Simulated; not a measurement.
The starting structures come from a database of crystals and need not be the phases stable at ambient conditions.

 Where the default PAW files enter, the runs use the earlier of the program's two default sets.

Given:

```xyz
6
Lattice="4.4505 0.0000 0.0000 0.0000 7.9978 0.0000 2.2253 0.0000 3.8543" Properties=species:S:1:pos:R:3 pbc="T T T"
Ba     4.4505     2.5227     2.5695
Ba     2.2253     5.4751     1.2848
H      4.4505     5.1483     2.5695
H      2.2253     2.8495     1.2848
H      0.0000     3.9989     0.0000
I      0.0000     0.0000     0.0000
```

Space group of this cell: P-3m1. The cell was relaxed by PBE-D3(BJ); by r2SCAN its mean pressure is 1.3 GPa.

Transport runs along the normal of the first two printed cell vectors, the (100) plane of the conventional cell.

No gap correction and no spin-orbit coupling; mid-gap values are interpolated between computed energies.

**Question.** Estimate the band gap and the smallest decay constant κ at mid-gap that r2SCAN returns for this system.

**Answer.** Gap 2.70 eV on a 8×4×8 mesh; κ = 0.212 1/Å, at (0.000, 0.500) of the in-plane reciprocal vectors. At the zone centre, at the nearest computed energy, the slowest state has κ = 0.25 1/Å.
